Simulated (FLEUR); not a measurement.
FLEUR run on BaTe (Fm-3m, 2 atoms in the cell): self-consistent single point.

Method of the run: PBE, all-electron FLAPW (FLEUR), scalar-relativistic valence with spin-orbit coupling in second variation (FLEUR).

```
CELL_PARAMETERS angstrom
      0.00000     3.46658     3.46658
      3.46658     0.00000     3.46658
      3.46658     3.46658     0.00000
ATOMIC_POSITIONS crystal
  Ba 0.00000 0.00000 0.00000
  Te 0.50000 0.50000 0.50000
```

Reference input (self-consistent single point, DFT, PBE, all-electron FLAPW (FLEUR), scalar-relativistic valence): Kmax = 3.8 1/bohr; GmaxXC = 13.3 1/bohr; xcFunctional = pbe; jspins = 1; l_soc = F; mode = hist; fermiSmearingEnergy = 0.00183747 Htr; mesh (inpgen div1-3) = 6 6 6; inpgen gamma flag = true; Gmax = 13.3 1/bohr; numbands = 0; maxIterBroyd = 15. This run's input differs from it in these lines:

```diff
@@ -15,2 +15,3 @@
 &kpt div1=6 div2=6 div3=6 gamma=t /
+&soc 0.0 0.0 /
 &end /
@@ -28,5 +29,5 @@
       <magnetism jspins="1"/>
-      <soc l_soc="F" theta="0.0" phi="0.0" spav="F"/>
+      <soc l_soc="T" theta="0.0" phi="0.0" spav="F"/>
       <expertModes spex="0" secvar="F"/>
-      <geometryOptimization l_f="T" forcealpha="1.0" forcemix="BFGS" epsdisp="0.00001" epsforce="0.00001"/>
+      <geometryOptimization l_f="F" forcealpha="1.0" forcemix="BFGS" epsdisp="0.00001" epsforce="0.00001"/>
       <ldaU l_linMix="F" mixParam="0.05" spinf="1.0"/>
```

Log, with long lists cut:

```
 Iteration:     1   Distance:       3.52178997 me/bohr^3
 Iteration:     2   Distance:       3.28039289 me/bohr^3
 Iteration:     3   Distance:       1.52863314 me/bohr^3
 Iteration:     4   Distance:       0.52607682 me/bohr^3
 Iteration:     5   Distance:       0.47229428 me/bohr^3
   [... 15 lines left out ...]
 Iteration:    21   Distance:       0.00001143 me/bohr^3
 Iteration:    22   Distance:       0.00001071 me/bohr^3
 Iteration:    23   Distance:       0.00001000 me/bohr^3
 Iteration:    24   Distance:       0.00000768 me/bohr^3
 Run finished successfully
 Stop message:
   all done

[file out, last iteration]
             iter=     24
[...]
          total density-effective poten   -2.5012813345E+04
          total charge density-energy d   -3.7462436155E+02
 Updated energy parameters for spin:           1
[...]
 fermi energy and band-weighting factors:
   [... 8 lines left out ...]

[...]
FERMIE:
          first approx. to ef    (T=0)  :   0.210115 htr   (energy of the highest occ. eigenvalue)
          number of occ. states  (T=0)  :        936
          first approx. to seigv (T=0)  : -26.311546 htr
          sum of weights of occ. states :  26.000000
          sum of semicore charge        :   0.000000 e
FERHIS:  Fermi-Energy by histogram:
          bandgap                     :   0.046621 htr
   [... lines left out ...]
          charge neutrality (T=0)     :   0.000000    (zero if the highest occ. eigenvalue is "entirely" occupied)
 Direct bandgap for spin            1 :    5.9201106166932332E-002  Htr
 ---->    free energy=                    -14936.4251654167 htr
   [... lines left out ...]
 TOTAL FORCE FOR ATOM TYPE=  2  X=  6.551   Y=  6.551   Z=  6.551
                       FX_TOT= 0.000000 FY_TOT= 0.000000 FZ_TOT= 0.000000
No new postions, force convergence required= 0.00001; max force distance= 0.00000
---->    distance of charge densities for spin  1                 it=   24:     0.000008 me/bohr**3
GENERALIZED ANDERSON MIXING: alpha=   0.05000 History-length=9
     ******* it= 24  is completed********
```

The run converged in 24 iterations. Against the reference run the gap on the mesh goes from 1.540 to 1.269 eV.

The starting cell comes from a database of computed structures (which also holds hypothetical and non-ambient phases and stackings), without a prior relaxation at this level. Its lattice was rescaled by a random factor within 2.5 % of one. Values depend on the basis (sphere radii, cutoffs, local orbitals), which need not be converged.

Cost on one core of a shared machine: roughly 2 min.
